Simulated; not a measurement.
Start of a relaxation of rock salt SrTe, (001) cell, strained to PbTe -3.0% (held in plane at the lattice of PbTe strained by -3 %):

```
CELL_PARAMETERS angstrom
      4.50593     0.00000     0.00000
      0.00000     4.50593     0.00000
      0.00000     0.00000     6.97900
ATOMIC_POSITIONS crystal
  Sr 0.00000 0.00000 0.00000
  Te 0.50000 0.50000 0.00000
  Sr 0.50000 0.50000 0.50000
  Te 0.00000 0.00000 0.50000
```

All values below come from PBE (plane waves to 420 eV, PAW). Spin–orbit coupling is left out. Its k-point mesh 7×7×5, Fermi–Dirac width 0.01 eV.

Held fixed: cell quantities a, b, angles; free forces relaxed under 0.01 eV/Å.

Q: What does it relax into, and how much energy is released?

A: The energy falls by 0.014 eV, and the end has space group I4/mmm, which the start had and the run cannot lower.

```
CELL_PARAMETERS angstrom
      4.50593     0.00000     0.00000
      0.00000     4.50593     0.00000
      0.00000     0.00000     6.82319
ATOMIC_POSITIONS crystal
  Sr 0.00000 0.00000 0.00000
  Te 0.50000 0.50000 0.00000
  Sr 0.50000 0.50000 0.50000
  Te 0.00000 0.00000 0.50000
```
